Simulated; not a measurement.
**InAgTe2: response to strain**

Consider InAgTe$_{2}$ in the chalcopyrite structure (space group I-42d, No. 122).

```
InAgTe2
1.0
   -3.28439     3.28439     6.50155
    3.28439    -3.28439     6.50155
    3.28439     3.28439    -6.50155
Ag In Te
2 2 4
Direct
  0.75000   0.25000   0.50000
  0.00000   0.00000   0.00000
  0.25000   0.75000   0.50000
  0.50000   0.50000   0.00000
  0.11941   0.12500   0.49441
  0.63059   0.62500   0.50559
  0.37500   0.88059   0.00559
  0.87500   0.36941   0.99441
```

Cartesian axes are those of the cell as printed.

Strains are applied to the cell and any free atomic positions relax; under biaxial strain the out-of-plane vector relaxes too.

Calculations: PBE (PAW, without spin-orbit coupling).

Notes on the quantities. energy relative to the base: free energy F; band gap: uncertain: the Fermi level lies in a band; the base alone.

| variant | energy relative to the base | band gap | volume per atom | space group |
|---|---|---|---|---|
| base | 0 meV/atom | 0.05 eV | 35.07 Å³ | I-42d (No. 122) |
| biaxial strain −3.82 %, plane normal [001], relaxed out of plane | +13 meV/atom | zero | 34.05 Å³ | I-42d (No. 122) |
| biaxial strain +0.84 %, plane normal [001], relaxed out of plane | +0.6 meV/atom | zero | 35.26 Å³ | I-42d (No. 122) |
| biaxial strain +2.41 %, plane normal [001], relaxed out of plane | +4.5 meV/atom | zero | 35.59 Å³ | I-42d (No. 122) |
| uniaxial strain ε_xx = −5.02 % | +14 meV/atom | 0.11 eV | 33.31 Å³ | I2_12_12_1 (No. 24) |
| uniaxial strain ε_xx = +1.55 % | +1.3 meV/atom | zero | 35.61 Å³ | I2_12_12_1 (No. 24) |
| uniaxial strain ε_yy = −5.48 % | +16 meV/atom | 0.11 eV | 33.15 Å³ | I2_12_12_1 (No. 24) |
| uniaxial strain ε_yy = +0.78 % | +0.3 meV/atom | zero | 35.34 Å³ | I2_12_12_1 (No. 24) |
| uniaxial strain ε_zz = +0.46 % | +0.1 meV/atom | zero | 35.23 Å³ | I-42d (No. 122) |
| tensor shear ε_xy = +2.18 % | +3.9 meV/atom | 0.10 eV | 35.05 Å³ | Fdd2 (No. 43) |

The mesh was chosen for an insulator and is coarse for the gapless case. Spin-orbit coupling, missing from the scalar runs, can matter with Te. Whether these cells are dynamically stable was not tested. All final runs are without spin polarisation. Gaps under 0.05 eV, about the width of the smearing, are given as zero. The zero or small gap of InAgTe2 can change with the level of theory.
